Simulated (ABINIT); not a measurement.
## ABINIT run on a (001) slab of Zr (cut from a parent of space group no. 194; 2 atoms in the cell): self-consistent single point

Method of the run: PBE, norm-conserving pseudopotentials (PseudoDojo nc-sr-05 PBE standard) (plane waves; ABINIT).

This input was run:

```
# Zr, PseudoDojo nc-sr-05 PBE standard
pp_dirpath "./"
pseudos "Zr.upf"
acell 3.2392300000 3.2392295941 12.5861000000 Angstrom
rprim
         1.0000000000    0.0000000000    0.0000000000
        -0.5000000627    0.8660253676    0.0000000000
         0.0000000000    0.0000000000    1.0000000000
natom 2
ntypat 1
znucl 40
typat 1 1
xred
         0.3298410000    0.6573720000    0.3946200000
         0.6701590000    0.3426280000    0.6053800000
ecut 33 Ha
ixc 11
occopt 7
tsmear 0.272 eV
nband 17
kptopt 1
ngkpt 6 6 1
nshiftk 1
shiftk 0 0 0
nstep 80
tolvrs 1.0e-08
diemac 10
prtwf 0
prtden 0
enunit 2
```

Output (repeated stretches shortened):

```
 Symmetries : space group P-1 (#  2); Bravais aP (primitive triclinic)

 -outvars: echo values of preprocessed input variables --------
            acell      6.1212575814E+00  6.1212568144E+00  2.3784282081E+01 Bohr
           diemac      1.00000000E+01
             ecut      3.30000000E+01 Hartree
           enunit           2
              ixc          11
         kptrlatt        6    0    0      0    6    0      0    0    1
          kptrlen      3.67275409E+01
            natom           2
            nband          17
            ngfft          32      32     125
             nkpt          20
            nstep          80
             nsym           2
           ntypat           1
           occopt           7
            rprim      1.0000000000E+00  0.0000000000E+00  0.0000000000E+00
                      -5.0000006270E-01  8.6602536760E-01  0.0000000000E+00
                       0.0000000000E+00  0.0000000000E+00  1.0000000000E+00
          spgroup           2
           tolvrs      1.00000000E-08
           tsmear      9.99581651E-03 Hartree
            typat      1  1
             xred      3.2984100000E-01  6.5737200000E-01  3.9462000000E-01
                       6.7015900000E-01  3.4262800000E-01  6.0538000000E-01
            znucl       40.00000

== DATASET  1 ==================================================================

 Exchange-correlation functional for the present dataset will be:
  GGA: Perdew-Burke-Ernzerhof functional - ixc=11
 Citation for XC functional:
  J.P.Perdew, K.Burke, M.Ernzerhof, PRL 77, 3865 (1996)

 Real(R)+Recip(G) space primitive vectors, cartesian coordinates (Bohr,Bohr^-1):
 R(1)=  6.1212576  0.0000000  0.0000000  G(1)=  0.1633651  0.0943189  0.0000000
 R(2)= -3.0606288  5.3011637  0.0000000  G(2)=  0.0000000  0.1886378  0.0000000
 R(3)=  0.0000000  0.0000000 23.7842821  G(3)=  0.0000000  0.0000000  0.0420446
 Unit cell volume ucvol=  7.7179492E+02 bohr^3
 Angles (23,13,12)=  9.00000000E+01  9.00000000E+01  1.20000004E+02 degrees

 getcut: wavevector=  0.0000  0.0000  0.0000  ngfft=  32  32 125
         ecut(hartree)=     33.000   => boxcut(ratio)=   2.01609

12 -101130 2 -1 1622                          pspcod,pspxc,lmax,lloc,mmax
     nproj     2     2     2

   9.02339590E+02                                ecore*ucvol(ha*bohr**3)

_setup2: Arith. and geom. avg. npw (full set) are    6990.694    6990.665

--- !BeginCycle
solver: {iscf: 7, nstep: 80, nline: 4, wfoptalg: 0, }
tolerances: {tolvrs: 1.00E-08, }
...

     iter   Etot(hartree)      deltaE(h)  residm     vres2
 ETOT  1  -100.92023067482    -1.009E+02 9.176E-02 7.213E+03
 ETOT  2  -101.13693557836    -2.167E-01 1.605E-02 6.732E+02
 ETOT  3  -101.16871030776    -3.177E-02 4.181E-03 3.031E+02
 ETOT  4  -101.17316622500    -4.456E-03 2.284E-03 4.000E+01
 ETOT  5  -101.17345853850    -2.923E-04 2.054E-03 1.209E+01
 ETOT  6  -101.17354933740    -9.080E-05 5.700E-04 2.104E+00
   [... 3 lines left out ...]
 ETOT 10  -101.17356217567    -3.843E-08 2.294E-04 8.578E-05
 ETOT 11  -101.17356217672    -1.048E-09 3.341E-04 4.336E-06
 ETOT 12  -101.17356217680    -8.036E-11 1.207E-04 4.796E-06
 ETOT 13  -101.17356217688    -8.831E-11 5.113E-04 4.501E-07
 ETOT 14  -101.17356217688     2.274E-13 9.962E-05 2.252E-09

 At SCF step   14       vres2   =  2.25E-09 < tolvrs=  1.00E-08 =>converged.

 Cartesian components of stress tensor (hartree/bohr^3)
  sigma(1 1)=  1.48728966E-04  sigma(3 2)=  2.50382813E-06
  sigma(2 2)=  1.50672135E-04  sigma(3 1)= -4.83994863E-07
  sigma(3 3)=  1.07845881E-04  sigma(2 1)=  2.04847101E-07

 ----iterations are completed or convergence reached----

 reduced coordinates (array xred) for    2 atoms
       0.329841000000      0.657372000000      0.394620000000
       0.670159000000      0.342628000000      0.605380000000
 cartesian forces (eV/Angstrom) at end:
    1     -0.00382305333912     0.01977701340811     0.85782223976490
    2      0.00382305333912    -0.01977701340811    -0.85782223976490
 frms,max,avg= 4.9540042E-01 8.5782224E-01   0.000E+00  0.000E+00  0.000E+00 e/A
 length scales=  6.121257581427  6.121256814387 23.784282081112 bohr
              =  3.239230000000  3.239229594100 12.586100000000 angstroms
 Fermi (or HOMO) energy (hartree) =   0.08166   Average Vxc (hartree)=  -0.22574
 Eigenvalues (hartree) for nkpt=  20  k points:
 kpt#   1, nband= 17, wtk=  0.02778, kpt=  0.0000  0.0000  0.0000 (reduced coord)
  -1.72324   -1.72112   -0.92352   -0.90843   -0.90178   -0.90165   -0.89993   -0.89962
  -0.09065   -0.03993    0.07710    0.08798    0.10237    0.11398    0.11457    0.12147
   0.12267
      occupation numbers for kpt#   1
   2.00000    2.00000    2.00000    2.00000    2.00000    2.00000    2.00000    2.00000
   2.00000    2.00000    1.48141    0.37118    0.00339    0.00000    0.00000    0.00000
   0.00000
 prteigrs : prtvol=0 or 1, do not print more k-points.

 Fermi (or HOMO) energy (eV) =   2.22212   Average Vxc (eV)=  -6.14270
 Eigenvalues (   eV  ) for nkpt=  20  k points:
 kpt#   1, nband= 17, wtk=  0.02778, kpt=  0.0000  0.0000  0.0000 (reduced coord)
 -46.89185  -46.83419  -25.13037  -24.71957  -24.53874  -24.53527  -24.48847  -24.47991
  -2.46682   -1.08664    2.09797    2.39412    2.78566    3.10150    3.11761    3.30538
   3.33813
 prteigrs : prtvol=0 or 1, do not print more k-points.

--- !EnergyTerms
comment             : Components of total free energy in Hartree
kinetic             :  2.87079309369990E+01
hartree             :  9.26947597378876E+01
xc                  : -1.99009559756657E+01
Ewald energy        :  1.14423378770394E+01
psp_core            :  1.16914424620066E+00
local_psp           : -2.25847943618513E+02
non_local_psp       :  1.05672565287364E+01
internal            : -1.01167470267316E+02
'-kT*entropy'       : -6.09190956838756E-03
total_energy        : -1.01173562176884E+02
total_energy_eV     : -2.75307263687877E+03
band_energy         : -1.75882558385973E+01
...

-Cartesian components of stress tensor (GPa)         [Pressure= -3.9939E+00 GPa]
- sigma(1 1)=  4.37575651E+00  sigma(3 2)=  7.36651545E-02
- sigma(2 2)=  4.43292650E+00  sigma(3 1)= -1.42396181E-02
- sigma(3 3)=  3.17293482E+00  sigma(2 1)=  6.02680878E-03

 Calculation completed.
```

The run converged in 14 iterations.

The starting cell comes from a database of computed structures (which also holds hypothetical and non-ambient phases and stackings), without a prior relaxation at this level. The slab is cut from that crystal, and its faces are unrelaxed. Its atoms were displaced at random.

Cost on one core of a shared machine: roughly 40 s.
